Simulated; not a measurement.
Base system: Cd in the hcp (Mg type) structure (space group P6_3/mmc, No. 194; a = 3.0161 Å, c = 5.8191 Å).

The change: a hydrostatic pressure of 15 GPa.

Levels (PAW): PBE (420 eV, without spin-orbit coupling); PBE+SOC (420 eV, with spin-orbit coupling).

The geometry is relaxed with PBE.

- PBE pressure: 15.0 GPa

With PBE+SOC at the same geometry, the pressure shrinks by 0.2 GPa to 14.8 GPa.

Single points use the geometry relaxed with PBE. Differences between runs with and without spin-orbit coupling are approximate. Load acts through the strain it causes; cell and atoms are relaxed under it. Whether these cells are dynamically stable was not tested. Competing high-pressure phases were not computed.
